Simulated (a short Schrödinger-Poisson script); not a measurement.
Stack: gated Al0.25Ga0.75N/GaN polarisation-induced gas, at 20 K.

| layer | material | thickness (nm) | Na (cm⁻³) |
|---|---|---|---|
| 1 | Al0.25Ga0.75N | 15 | - |
| 2 | GaN | 6000 | 2e14 |

The device is made up for the run: typed textbook-type constants, with dimensions and the other settings drawn at random. Al0.25Ga0.75N: permittivity 9.35, conduction-band edge (eV) 0.336, gap (eV) 3.91, electron mass (mₑ) 0.23, Nv at 300 K (cm⁻³) 4.6e19. GaN: permittivity 9.5, conduction-band edge (eV) 0, gap (eV) 3.43, Nv at 300 K (cm⁻³) 4.6e19.

Channel valleys (confinement mass, in-plane density-of-states mass, number): Γ 0.2, 0.2, 1. At the gate the conduction-band edge of layer 1 lies 1.37 eV − eVg above the Fermi level of the channel; the field vanishes at the back. Sheet of polarisation charge: +1.2e13 e/cm² at 15 nm from the gate. The barrier under the gate holds no holes. Gaps are held at their typed values at every temperature. Mesh 0.08 nm at interfaces.

From a short Schrödinger-Poisson script (our own, NumPy): 1D Poisson equation in equilibrium, electrons quantum, Hartree (BenDaniel-Duke, 40 states a valley, the channel's in-plane mass for all, wave functions free to enter the barrier), parabolic valleys, classical holes, full ionisation, no traps, pinning or gate leakage.

Question: List the lowest subbands of each valley and their electrons at Vg = 0.5 V.

Answer: 
| valley | subband | energy from the Fermi level (meV) | electrons (cm⁻²) | share (%) |
|---|---|---|---|---|
| Γ | 0 | -99.5 | 8.31e12 | 92.2 |
| Γ | 1 | -8.4 | 7.06e11 | 7.8 |
| Γ | 2 | 12.7 | 9.10e7 | 0.0 |

All electrons: 9.02e12 cm⁻².
